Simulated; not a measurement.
```yaml
crystal:
  lattice:
    - [3.78232, 0.00000, 0.00000]
    - [-1.89116, 3.27559, 0.00000]
    - [0.00000, 0.00000, 33.53948]
  atoms:
    - { symbol: La, position: [0.00000, 0.00000, 0.99965] }
    - { symbol: La, position: [0.33333, 0.66667, 0.09028] }
    - { symbol: La, position: [0.00000, 0.00000, 0.18138] }
    - { symbol: La, position: [0.33333, 0.66667, 0.27254] }
    - { symbol: La, position: [0.00000, 0.00000, 0.36361] }
    - { symbol: La, position: [0.33333, 0.66667, 0.45458] }
    - { symbol: La, position: [0.00000, 0.00000, 0.54564] }
    - { symbol: La, position: [0.33333, 0.66667, 0.63680] }
    - { symbol: La, position: [0.00000, 0.00000, 0.72790] }
    - { symbol: La, position: [0.33333, 0.66667, 0.81853] }
    - { symbol: La, position: [0.66667, 0.33333, 0.90909] }
```

The numbers are results of PBE (plane waves to 420 eV, PAW), not measurements. No spin–orbit coupling. Its k-point mesh 27×27×4, Fermi–Dirac width 0.1 eV.

Question: This stack holds a planar fault. Which, and at what energy?

Answer: 1 × E fault in 2H of La (in a parent form that need not be the stable one), layers chhhhhhhhcc; about -120 mJ/m² each.
